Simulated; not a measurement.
Carrier properties of In$_{2}$O$_{3}$ (P-3m1)

Here is the system:

```
CELL_PARAMETERS angstrom
      3.41300     0.00014    -0.00011
     -1.70634     2.95573     0.00007
     -0.00026     0.00004     5.98691
ATOMIC_POSITIONS crystal
  In 0.00003 0.99999 0.77921
  In 0.66663 0.33334 0.25413
  O  0.00000 0.00000 0.36473
  O  0.66666 0.33333 0.66861
  O  0.33333 0.66667 0.01667
```

Method: PBEsol+D3BJ, rigid bands (plane waves, PAW, scalar-relativistic). Cell: cell and atoms relaxed with PBEsol+d3bj.

```json
{
 "band_gap": "0.77 eV",
 "electron conductivity mass (300 K, dilute)": "0.162 (x), 0.162 (y), 0.117 (z) mₑ",
 "effective density of states N_c (300 K)": "1.3e18 cm⁻³",
 "density_of_states_mass_electrons": "0.139 mₑ",
 "Seebeck coefficient, n-type 1e19 cm⁻³, 300 K": "-88 μV/K",
 "best n-type power factor at 300 K for τ = 10 fs (best axis; densities from 1e16 to 1e21 cm⁻³ tried, whether or not they can be reached)": "1.72 μW/(cm·K²) at 3e18 cm⁻³"
}
```

Rigid bands; masses and Seebeck coefficients take one relaxation time τ for all states and one kind of carrier; polarons and phonon drag are left out. Spin-orbit coupling is left out. Geometry: cell and atoms relaxed with PBEsol+D3(BJ).

In2O3 (P-3m1) is not the form stable at room temperature and pressure; it is a hypothetical form, made by putting In and O on the sites of a known structure type. PBEsol, like other semilocal functionals, usually gives too small a gap for oxides such as this.
